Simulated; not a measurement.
## By hand: formation energy of the neutral 2 Te_Si in Si (diamond, Fd-3m)

Subject: the formation energy of the neutral 2 Te_Si in Si (diamond, Fd-3m). Reaction: 2 Te (P3₁21) + 126 Si (diamond) → cell A.

A: a supercell of 128 sites of Si (diamond, Fd-3m) with two times Te on a Si site (3 Si at 2.56 Å and 1 Te at 3.21 Å); the closest two of these centres are 3.2 Å apart; spin state with PBE: run without spin.

Setting: static, neutral cells (PAW) whose structures rest at the PBE+D3(BJ) level. The program runs with its default PAW set. Other levels take these structures. The lattices are those relaxed with PBE+D3(BJ), so at other levels the solids can be strained, which adds to the spread. Larger cells are relaxed from a start prepared with the learned potential CHGNet, on a coarser mesh till forces fall under 0.03 eV/Å, which some starts already meet. The PAW files were made for PBE and serve at the other functionals too. Space groups of crystals are read within 0.01 Å. The runs are scalar-relativistic, without spin-orbit coupling. Mesh and cell size may move defect energies by 0.1 eV or more. Cell A has symmetry R-3m within 0.02 Å and got no random move, so less symmetric positions, which may lie lower, weren't tried.

Total energies of the cells in eV, at zero smearing width. They compare only within one column; the weights balance every element.

| cell | atoms | weight | PBE+D3(BJ) | LDA |
|---|---|---|---|---|
| A: Si:2 Te_Si | 128 | +1 | -94108.80722 | -90341.04792 |
| Te (P3₁21) | 3 | −2/3 | -20941.18671 | -20481.58620 |
| Si (diamond) | 128 | −63/64 | -81423.34386 | -77906.62551 |

PBE+D3(BJ): (-94108.80722) − 2/3 × (-20941.18671) − 63/64 × (-81423.34386) = 3.088 eV.

LDA: (-90341.04792) − 2/3 × (-20481.58620) − 63/64 × (-77906.62551) = 2.677 eV.
